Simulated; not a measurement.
Input:

```
AlP
1.0
    0.00000     2.73522     2.73522
    2.73522     0.00000     2.73522
    2.73522     2.73522     0.00000
Al P
1 1
Direct
  0.00000   0.00000   0.00000
  0.25000   0.25000   0.25000
```

Computed with r2SCAN with spin-orbit coupling, rigid bands (plane waves, PAW). Geometry: cell and atoms relaxed with PBEsol.

Q: Predict the hole conductivity mass (n e² τ/σ) at 300 K, by direction if it differs.

A: 0.69 mₑ.

Q: What conductivity effective mass do dilute electrons have at 300 K?

A: 0.34 mₑ.

Q: And the band gap?

A: 1.90 eV at this level; semilocal functionals usually fall short of the measured gap.

Rigid bands, one relaxation time for all states, no polarons. Geometry: cell and atoms relaxed with PBEsol.
